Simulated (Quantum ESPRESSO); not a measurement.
**Input and output of a self-consistent single point for BaPb₃ (Pm-3m, 4 atoms in the cell) (Quantum ESPRESSO)**

Level of theory: PBEsol, PseudoDojo standard norm-conserving (PBESOL) pseudopotentials (plane waves; Quantum ESPRESSO).

Input:

```fortran
&CONTROL
   calculation = 'scf'
   prefix = 'pwscf'
   outdir = './work'
   pseudo_dir = './'
   tprnfor = .true.
   tstress = .true.
/
&SYSTEM
   ibrav = 0
   nat = 4
   ntyp = 2
   ecutwfc = 65
   occupations = 'smearing'
   smearing = 'marzari-vanderbilt'
   degauss = 0.019992
/
&ELECTRONS
   conv_thr = 1.0d-10
   mixing_beta = 0.3
/
ATOMIC_SPECIES
Ba   137.3270  Ba.upf
Pb   207.2000  Pb.upf
CELL_PARAMETERS {bohr}
   9.68254092     0.00000000     0.00000000
   0.00000000     9.68254092     0.00000000
   0.00000000     0.00000000     9.68254092
ATOMIC_POSITIONS {angstrom}
Ba    0.00000000    0.00000000    0.00000000
Pb    0.00000000    2.56189000    2.56189000
Pb    2.56189000    0.00000000    2.56189000
Pb    2.56189000    2.56189000    0.00000000
K_POINTS {automatic}
7 7 7  0 0 0
```

Output (repeated stretches shortened):

```
     Message from routine setup:
     using ibrav=0 with symmetry is DISCOURAGED, use correct ibrav instead
     G-vector sticks info
     --------------------
     sticks:   dense  smooth     PW     G-vecs:    dense   smooth      PW
     Sum        1941    1941    553                64229    64229    9627

     bravais-lattice index     =            0
     lattice parameter (alat)  =       9.6825  a.u.
     unit-cell volume          =     907.7537 (a.u.)^3
     number of atoms/cell      =            4
     number of atomic types    =            2
     number of electrons       =        52.00
     number of Kohn-Sham states=           31
     kinetic-energy cutoff     =      65.0000  Ry
     charge density cutoff     =     260.0000  Ry
     scf convergence threshold =      1.0E-10
     mixing beta               =       0.3000
     number of iterations used =            8  plain     mixing
     Exchange-correlation= PBESOL
                           (   1   4  10   8   0   0   0)

     crystal axes: (cart. coord. in units of alat)
               a(1) = (   1.000000   0.000000   0.000000 )
               a(2) = (   0.000000   1.000000   0.000000 )
               a(3) = (   0.000000   0.000000   1.000000 )

     reciprocal axes: (cart. coord. in units 2 pi/alat)
               b(1) = (  1.000000  0.000000  0.000000 )
               b(2) = (  0.000000  1.000000  0.000000 )
               b(3) = (  0.000000  0.000000  1.000000 )

     ./Ba.upf
     Pseudo is Norm-conserving + core correction, Zval = 10.0
     Using radial grid of 1938 points,  8 beta functions with:

     ./Pb.upf
     Pseudo is Norm-conserving + core correction, Zval = 14.0
     Using radial grid of 1672 points,  8 beta functions with:

     atomic species   valence    mass     pseudopotential
     Ba               10.00   137.32700     Ba( 1.00)
     Pb               14.00   207.20000     Pb( 1.00)

     48 Sym. Ops., with inversion, found

   Cartesian axes

     site n.     atom                  positions (alat units)
         1        Ba     tau(   1) = (   0.0000000   0.0000000   0.0000000  )
         2        Pb     tau(   2) = (   0.0000000   0.5000000   0.5000000  )
         3        Pb     tau(   3) = (   0.5000000   0.0000000   0.5000000  )
         4        Pb     tau(   4) = (   0.5000000   0.5000000   0.0000000  )

     number of k points=    20  Marzari-Vanderbilt smearing, width (Ry)=  0.0200
                       cart. coord. in units 2pi/alat
        k(    1) = (   0.0000000   0.0000000   0.0000000), wk =   0.0058309
        k(    2) = (   0.0000000   0.0000000   0.1428571), wk =   0.0349854
        k(    3) = (   0.0000000   0.0000000   0.2857143), wk =   0.0349854
   [... 17 lines left out ...]

     Dense  grid:    64229 G-vectors     FFT dimensions: (  50,  50,  50)

     Initial potential from superposition of free atoms

     starting charge      51.9790, renormalised to      52.0000

     Self-consistent Calculation

     iteration #  1     ecut=    65.00 Ry     beta= 0.30
     Davidson diagonalization with overlap
     ethr =  1.00E-02,  avg # of iterations =  4.3

     Threshold (ethr) on eigenvalues was too large:
     Diagonalizing with lowered threshold

     Davidson diagonalization with overlap
     c_bands:  1 eigenvalues not converged
     c_bands:  1 eigenvalues not converged
     c_bands:  2 eigenvalues not converged
     ethr =  5.42E-05,  avg # of iterations = 14.4

     total energy              =    -474.77264475 Ry
     estimated scf accuracy    <       0.05925715 Ry

     iteration #  2     ecut=    65.00 Ry     beta= 0.30
     Davidson diagonalization with overlap
     ethr =  1.14E-04,  avg # of iterations =  2.1

     total energy              =    -474.77490988 Ry
     estimated scf accuracy    <       0.00765775 Ry

     iteration #  3     ecut=    65.00 Ry     beta= 0.30
     Davidson diagonalization with overlap
     ethr =  1.47E-05,  avg # of iterations =  8.4

     total energy              =    -474.77689783 Ry
     estimated scf accuracy    <       0.00073236 Ry

   [... 6 blocks of this kind left out ...]

     iteration # 10     ecut=    65.00 Ry     beta= 0.30
     Davidson diagonalization with overlap
     ethr =  2.61E-12,  avg # of iterations =  5.8

     total energy              =    -474.77707192 Ry
     estimated scf accuracy    <          5.8E-10 Ry

     iteration # 11     ecut=    65.00 Ry     beta= 0.30
     Davidson diagonalization with overlap
     ethr =  1.12E-12,  avg # of iterations =  4.8

     End of self-consistent calculation

          k = 0.0000 0.0000 0.0000 (  8121 PWs)   bands (ev):

   -17.4928  -6.6746  -6.6746  -6.6746  -6.6510  -6.5785  -6.5785  -6.5300
    -6.5300  -6.5300  -6.4678  -6.4678  -6.3991  -6.3693  -6.3693  -6.3693
    -2.7840  -2.7840  -2.7840  -0.1525   3.2670   3.2670   8.3593   8.3593
     8.3593  11.7952  11.7952  11.7952  12.5159  12.5160  13.0819

          k = 0.0000 0.0000 0.1429 (  8081 PWs)   bands (ev):

   -17.4920  -6.6720  -6.6621  -6.6621  -6.6442  -6.5776  -6.5702  -6.5326
    -6.5323  -6.5323  -6.4756  -6.4676  -6.4062  -6.3848  -6.3848  -6.3693
    -2.8346  -2.7726  -2.7726   0.0025   3.0403   3.2971   8.3857   8.3857
     8.5522  10.7783  11.3396  11.3396  12.6092  13.1057  13.5490

   [... 18 blocks of this kind left out ...]

     the Fermi energy is    10.1378 ev

!    total energy              =    -474.77707192 Ry
     estimated scf accuracy    <          8.5E-11 Ry
     smearing contrib. (-TS)   =       0.00117342 Ry
     internal energy E=F+TS    =    -474.77824533 Ry

     The total energy is F=E-TS. E is the sum of the following terms:
     one-electron contribution =    -111.57469114 Ry
     hartree contribution      =      88.81900844 Ry
     xc contribution           =    -129.12962581 Ry
     ewald contribution        =    -322.89293683 Ry

     convergence has been achieved in  11 iterations

     Forces acting on atoms (cartesian axes, Ry/au):

     atom    1 type  1   force =     0.00000000    0.00000000    0.00000000
   [... zero for the other atoms too ...]

     Total force =     0.000000     Total SCF correction =     0.000000

          total   stress  (Ry/bohr**3)                   (kbar)     P=      -20.23
  -0.00013754   0.00000000   0.00000000          -20.23        0.00        0.00
   0.00000000  -0.00013754   0.00000000            0.00      -20.23        0.00
   0.00000000   0.00000000  -0.00013754            0.00        0.00      -20.23

   JOB DONE.
```

The run converged in 11 iterations.

The starting cell comes from a database of computed structures (which also holds hypothetical and non-ambient phases and stackings), without a prior relaxation at this level. Spin-orbit coupling is off.

Cost on one core of a shared machine: roughly 2 min.
